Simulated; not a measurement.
A 217-atom cell of B on the Si site + B interstitial started as a split pair with B in silicon, charge 0, off equilibrium (a step of a relaxation). These are PBE, PAW (plane waves to 420 eV) values and carry that method's errors. Γ-point k-points, no spin polarisation. The relaxation began from host sites, with small random moves. Other starts of this defect can end lower.

```
217
Lattice="16.410 0.000 0.000 0.000 16.410 0.000 0.000 0.000 16.410" Properties=species:S:1:pos:R:3 pbc="T T T"
B     -0.581    -0.585    -0.058
Si     0.052     2.713     2.755
Si     1.407     1.399     1.400
Si     1.372     4.095     4.101
Si     2.740     0.028     2.682
Si     2.734     2.793    -0.014
Si     4.102     1.359     4.102
Si     4.102     4.094     1.371
Si     0.005    -0.006     5.473
Si    -0.002     2.743     8.209
Si     1.361     1.374     6.837
Si     1.367     4.110     9.577
Si     2.733     0.002     8.197
Si     2.729     2.740     5.475
Si     4.097     1.369     9.580
Si     4.105     4.110     6.841
Si    -0.007     0.001    10.946
Si     0.039     2.690    13.684
Si     1.375     1.367    12.313
Si     1.363     4.111    15.042
Si     2.723    -0.020    13.730
Si     2.743     2.733    10.944
Si     4.110     1.368    15.048
Si     4.101     4.094    12.308
Si    -0.005     5.463     0.000
Si     0.004     8.209     2.728
Si     1.359     6.837     1.370
Si     1.367     9.566     4.096
Si     2.736     5.462     2.738
Si     2.743     8.209    -0.003
Si     4.097     6.834     4.109
Si     4.096     9.570     1.362
Si     0.003     5.464     5.476
Si     0.001     8.201     8.213
Si     1.375     6.841     6.838
Si     1.368     9.579     9.578
Si     2.733     5.478     8.201
Si     2.740     8.198     5.467
Si     4.110     6.833     9.575
Si     4.105     9.570     6.829
Si    -0.007     5.467    10.935
Si    -0.005     8.212    13.672
Si     1.376     6.838    12.311
Si     1.375     9.577    15.045
Si     2.735     5.479    13.678
Si     2.738     8.205    10.949
Si     4.101     6.829    15.039
Si     4.100     9.568    12.300
Si     0.004    10.947    -0.003
Si     0.037    13.685     2.689
Si     1.362    12.300     1.369
Si     1.366    15.050     4.107
Si     2.731    10.932     2.733
Si     2.751    13.729    -0.020
Si     4.110    12.312     4.103
Si     4.105    15.048     1.374
Si     0.002    10.931     5.470
Si    -0.005    13.676     8.212
Si     1.366    12.301     6.843
Si     1.373    15.035     9.571
Si     2.739    10.935     8.198
Si     2.734    13.684     5.468
Si     4.100    12.312     9.565
Si     4.103    15.043     6.829
Si    -0.002    10.933    10.945
Si    -0.059    13.668    13.681
Si     1.361    12.309    12.302
Si     1.388    15.063    15.095
Si     2.743    10.940    13.680
Si     2.737    13.675    10.949
Si     4.107    12.304    15.036
Si     4.098    15.045    12.315
Si     5.463     0.005    -0.002
Si     5.464     2.741     2.735
Si     6.838     1.360     1.373
Si     6.838     4.109     4.097
Si     8.203     0.004     2.743
Si     8.202     2.728     0.005
Si     9.571     1.360     4.106
Si     9.572     4.099     1.376
Si     5.462     0.004     5.470
Si     5.471     2.727     8.210
Si     6.841     1.360     6.840
Si     6.839     4.111     9.575
Si     8.201     0.003     8.213
Si     8.209     2.734     5.462
Si     9.580     1.363     9.572
Si     9.578     4.101     6.844
Si     5.477    -0.006    10.941
Si     5.466     2.727    13.672
Si     6.840     1.364    12.315
Si     6.837     4.103    15.051
Si     8.210     0.007    13.676
Si     8.203     2.744    10.938
Si     9.581     1.366    15.043
Si     9.580     4.107    12.308
Si     5.475     5.468     0.007
Si     5.477     8.205     2.729
Si     6.838     6.830     1.372
Si     6.840     9.575     4.094
Si     8.213     5.468     2.732
Si     8.197     8.207    -0.004
Si     9.565     6.836     4.107
Si     9.573     9.564     1.367
Si     5.467     5.475     5.463
Si     5.467     8.201     8.213
Si     6.831     6.843     6.841
Si     6.832     9.576     9.579
Si     8.206     5.479     8.205
Si     8.197     8.207     5.473
Si     9.568     6.845     9.572
Si     9.570     9.567     6.844
Si     5.478     5.467    10.939
Si     5.477     8.203    13.681
Si     6.839     6.834    12.316
Si     6.844     9.569    15.038
Si     8.203     5.469    13.666
Si     8.205     8.211    10.933
Si     9.575     6.829    15.043
Si     9.568     9.575    12.315
Si     5.466    10.945    -0.006
Si     5.476    13.679     2.729
Si     6.843    12.311     1.374
Si     6.843    15.047     4.108
Si     8.212    10.937     2.730
Si     8.199    13.669    -0.003
Si     9.566    12.303     4.098
Si     9.580    15.044     1.363
Si     5.475    10.936     5.463
Si     5.465    13.678     8.212
Si     6.838    12.315     6.843
Si     6.834    15.034     9.574
Si     8.209    10.947     8.208
Si     8.202    13.671     5.462
Si     9.566    12.307     9.566
Si     9.576    15.041     6.829
Si     5.474    10.947    10.943
Si     5.469    13.674    13.666
Si     6.841    12.314    12.303
Si     6.841    15.051    15.041
Si     8.206    10.943    13.667
Si     8.199    13.678    10.934
Si     9.577    12.311    15.049
Si     9.565    15.037    12.308
Si    10.943     0.003     0.008
Si    10.940     2.743     2.740
Si    12.306     1.375     1.364
Si    12.303     4.106     4.095
Si    13.725     0.033     2.734
Si    13.735     2.735    -0.001
Si    15.039     1.366     4.111
Si    15.036     4.107     1.371
Si    10.940     0.009     5.467
Si    10.942     2.744     8.203
Si    12.301     1.371     6.833
Si    12.315     4.108     9.572
Si    13.683     0.004     8.206
Si    13.668     2.731     5.465
Si    15.039     1.376     9.573
Si    15.041     4.095     6.843
Si    10.949    -0.002    10.938
Si    10.938     2.743    13.671
Si    12.306     1.368    12.316
Si    12.315     4.097    15.040
Si    13.686    -0.036    13.628
Si    13.673     2.740    10.933
Si    15.002     1.411    15.037
Si    15.036     4.099    12.302
Si    10.942     5.471    -0.009
Si    10.933     8.208     2.739
Si    12.313     6.833     1.373
Si    12.307     9.569     4.094
Si    13.677     5.469     2.744
Si    13.681     8.212     0.000
Si    15.049     6.839     4.097
Si    15.050     9.578     1.366
Si    10.948     5.473     5.472
Si    10.945     8.203     8.212
Si    12.305     6.836     6.829
Si    12.310     9.568     9.580
Si    13.679     5.462     8.205
Si    13.676     8.204     5.479
Si    15.040     6.846     9.569
Si    15.042     9.574     6.829
Si    10.941     5.468    10.949
Si    10.943     8.197    13.677
Si    12.303     6.830    12.310
Si    12.308     9.579    15.049
Si    13.667     5.470    13.671
Si    13.669     8.209    10.934
Si    15.036     6.838    15.037
Si    15.047     9.567    12.302
Si    10.942    10.931     0.002
Si    10.942    13.667     2.732
Si    12.307    12.299     1.368
Si    12.306    15.050     4.107
Si    13.674    10.946     2.728
Si    13.627    13.691    -0.032
Si    15.034    12.305     4.101
Si    15.057    15.074     1.416
Si    10.948    10.941     5.474
Si    10.940    13.666     8.206
Si    12.300    12.303     6.837
Si    12.299    15.046     9.575
Si    13.682    10.943     8.200
Si    13.680    13.682     5.474
Si    15.036    12.304     9.568
Si    15.047    15.041     6.830
Si    10.949    10.940    10.942
Si    10.941    13.675    13.684
Si    12.307    12.303    12.315
Si    12.305    15.035    15.039
Si    13.683    10.944    13.677
Si    13.669    13.682    10.939
Si    15.049    12.310    15.048
Si    15.046    15.048    12.313
B      0.619     0.583    -0.054
```

Task: Which atoms (counted from 1) feel the largest forces, and how much energy is released by the end of this relaxation?

Result: 
| atom | Fx | Fy | Fz | size (eV/Å) |
|---|---|---|---|---|
| B1 | 3.74 | 3.95 | -2.36 | 5.93 |
| B217 | -3.63 | -3.73 | -2.10 | 5.61 |
| Si200 | -1.80 | -2.04 | 0.67 | 2.80 |
| Si3 | 1.36 | 1.65 | 0.45 | 2.19 |
| Si167 | 1.08 | -1.50 | 0.16 | 1.85 |
| Si68 | -1.45 | 0.56 | 0.22 | 1.57 |
Relaxation lowers the energy by 2.32 eV.
